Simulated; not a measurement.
A structure of fcc Pt (0 0 1) on anatase TiO2 (0 0 1) (film strained to the substrate, started from cuts of the bulks and a machine-learned relaxation; slabs Ti7O16 and Pt12, which can lie off the formulas) off equilibrium:

```xyz
35
Lattice="3.7988 0.0000 -0.0079 0.0000 3.7988 -0.0029 0.5656 0.2917 32.6822" Properties=species:S:1:pos:R:3 pbc="T T T"
Ti     2.0057     3.7863     2.9522
Ti     3.7746     3.7949    10.2634
O      1.6929     3.4992     0.8602
O      1.8074     1.8953     3.3986
O      3.7266     3.8486     2.6874
O      1.8892     3.7881     4.9846
Ti     3.7737     1.8896     7.8043
Ti     1.8259     1.8861     5.3501
O      3.7625     1.8868     5.8187
O      3.7736     3.7882     8.2592
O      1.8679     1.8908     7.4019
O      3.7684     1.8894     9.8338
Ti     1.8793     3.7792    12.7276
O      1.8728     3.7893    10.6990
O      1.8762     1.8793    13.1373
O      3.7754     3.7798    12.2679
O      1.8729     3.7798    14.7159
Ti     3.7672     2.0757    17.5765
Ti     1.8672     1.8371    15.1912
O      3.7680     1.9212    15.5501
O      3.7182     3.7964    17.8329
O      1.8628     1.8615    17.1437
O      4.0101     1.7744    19.6843
Pt     1.2029     0.9557    23.3236
Pt     3.1068     2.8488    23.3294
Pt     3.0082     0.8486    21.2164
Pt     1.2073     2.8525    21.0519
Pt     1.2290     0.9632    27.7068
Pt     3.1279     2.8629    27.7028
Pt     3.1111     0.9551    25.5194
Pt     1.2113     2.8541    25.5164
Pt     1.2415     1.0197    32.1042
Pt     3.2410     2.8238    32.0702
Pt     3.1469     0.9722    29.8889
Pt     1.2500     2.8745    29.9028
```

Calculation: PBE (plane waves to 420 eV, PAW). Spin–orbit coupling is left out; the runs are not spin-polarised. Its k-point mesh 8×8×1, Fermi–Dirac width 0.05 eV.

Question: What forces act on the atoms (eV/Å, in the order given), and what is the pressure?

Answer: 
| atom | Fx | Fy | Fz |
|---|---|---|---|
| Ti1 | -0.466 | -0.016 | 0.782 |
| Ti2 | -0.009 | -0.014 | -0.005 |
| O3 | 0.042 | 0.077 | -1.054 |
| O4 | 0.128 | -0.024 | -0.410 |
| O5 | 0.165 | -0.010 | -0.277 |
| O6 | 0.081 | 0.014 | -0.275 |
| Ti7 | -0.006 | -0.004 | 0.294 |
| Ti8 | 0.013 | 0.020 | 0.558 |
| O9 | -0.001 | 0.003 | -0.227 |
| O10 | -0.011 | 0.007 | -0.154 |
| O11 | -0.040 | -0.006 | -0.115 |
| O12 | 0.002 | 0.005 | 0.000 |
| Ti13 | -0.006 | 0.006 | -0.281 |
| O14 | 0.002 | -0.002 | 0.006 |
| O15 | -0.002 | -0.037 | 0.124 |
| O16 | -0.002 | -0.005 | 0.160 |
| O17 | -0.016 | 0.029 | 0.224 |
| Ti18 | 0.022 | -0.520 | -0.739 |
| Ti19 | -0.009 | 0.033 | -0.567 |
| O20 | -0.024 | 0.072 | 0.252 |
| O21 | 0.016 | 0.133 | 0.272 |
| O22 | 0.025 | 0.154 | 0.406 |
| O23 | -0.080 | 0.165 | 0.924 |
| Pt24 | 0.058 | -0.190 | 0.131 |
| Pt25 | -0.166 | 0.008 | 0.165 |
| Pt26 | 0.568 | 0.555 | -0.283 |
| Pt27 | -0.423 | -0.434 | 0.169 |
| Pt28 | 0.022 | -0.018 | 0.048 |
| Pt29 | -0.031 | 0.026 | 0.042 |
| Pt30 | 0.046 | 0.051 | -0.112 |
| Pt31 | 0.001 | -0.004 | 0.011 |
| Pt32 | 0.495 | -0.481 | 0.063 |
| Pt33 | -0.440 | 0.459 | 0.018 |
| Pt34 | 0.103 | 0.095 | -0.081 |
| Pt35 | -0.059 | -0.146 | -0.065 |

Pressure: -0.47 GPa.
